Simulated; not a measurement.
## O on the (111) surface of silicon (2x1 π-bonded chains, buckling started the other way; a constructed slab, bottom: 2 F on 2 bottom sites), one in a cell of 52 Å², started at the site 'over Si at depth 1.3 Å'

The numbers are results of r2SCAN, at the PBE geometry and the start's symmetry (plane waves to 500 eV, PAW), not measurements.

Slab: 37 atoms, 12.3 Å thick at the start with caps and adatoms under the adsorbate (thin: gaps and levels are the slab's own); k 3x3x1, smearing 0.01 eV, dipole-corrected; single point; on the structure that PBE left under its start's symmetry; spin-polarised, no spin-orbit, no U, no dispersion correction. The starting moment vanished. The program's check for a lower electronic state was not made. At the end it is bonded to 2 Si. In PBE it is, or lies within 0.03 eV of, the lowest of the starts that converged; the order may differ at this level.

```
Quantity                                                                                                                                                       Result
----------------------------------------------------------------------------------------------------------------------  ---------------------------------------------
energy of the end state, in which the adsorbate broke or entered a bond of the host, against ½ O2(g) at the same level                                       -3.68 eV
change of the step from the bottom to the top vacuum level, against the clean slab                                                                           0.097 eV
height of the binding atom over the mean of the host atoms within 0.3 Å of the top one                                                                       -0.095 Å
magnetic moment of the cell                                                                                                                                   0.00 μB
note                                                                                                                    the adsorbate left its starting site by 0.8 Å
```

A negative adsorption energy means that the adsorbate is more stable on the surface than in its reference.
